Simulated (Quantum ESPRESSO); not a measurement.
## σxx against uniaxial strain in rock-salt MgSe (space group 225): C11 (Quantum ESPRESSO, PBE)

```
MgSe
1.0
    0.00000     2.75567     2.75567
    2.71433     0.00000     2.75567
    2.71433     2.75567     0.00000
Mg Se
1 1
Direct
  0.00000   0.00000   0.00000
  0.50000   0.50000   0.50000
```

Method of the run: PBE, PSlibrary PAW (PBE) pseudopotentials (plane waves; Quantum ESPRESSO). Settings: ecutwfc = 143 Ry; ecutrho = 858 Ry; occupations = smearing; smearing = fd; degauss = 0.000734986 Ry; potentials = {Mg: Mg.pbe-spn-kjpaw_psl.1.0.0.UPF, Se: Se.pbe-n-kjpaw_psl.1.0.0.UPF}; K_POINTS = automatic 12 12 12 0 0 0; conv_thr = 1e-10 Ry; mixing_beta = 0.5. The cell above is the first row's. The rows stretch one cube axis (x) by the strain ε and hold the other two. Stress is positive in tension. In all rows fractional positions and the k mesh are held.

```csv
ε (%),σxx (GPa)
-1.5,?
-1.0,-1.17
-0.5,-0.55
0.0,0.04
0.5,0.59
1.0,1.12
1.5,1.61
2.0,2.07
```

Fit σxx of the 7 rows that show it with a parabola. Least squares gives σxx = 0.038 + 1.1438·ε - 0.0638·ε². Residuals (row less fit): 0.000, 0.000, 0.002, -0.004, 0.002, 0.000, 0.000; standard error 0.002 (degrees of freedom: 4). The slope at ε = 0, 1.1438 GPa per cent, gives C11 ≈ 100 × 1.1438 = 114 GPa, for the static lattice.

Problem. Estimate the missing σxx (ε = -1.5); what did the run itself give?

Solution. σxx = 0.038 + 1.1438 × (-1.5) - 0.0638 × (-1.5)² = -1.821 GPa. The calculation gives -1.84 GPa, 0.019 GPa below the prediction (0.5 % of the range of σxx in the table). The row lies outside the fitted rows, so this is an extrapolation.

Carrying the step between the two nearest rows on in a straight line would have given -1.79, off by 0.05; series whose last step already gives the withheld value aren't shown. The reference cell has the volume at which an earlier scan in this program and functional put its minimum by a fit. This is one of several polymorphs. The runs keep the symmetry of the cell, so they don't test it for distortions. The unstrained cell stands at a pressure of -0.04 GPa, and the constants belong to that pressure. By symmetry this strain leaves no force on the atoms; the largest in the rows is 0.000 eV/Å. Cutoffs and mesh are single choices, not tested for convergence of this quantity. Series with a scatter that would blur these digits, or in which a gap closes, are not shown. Strain series were run only where this level's volume lies within 10 % of a first guess from the measured size.
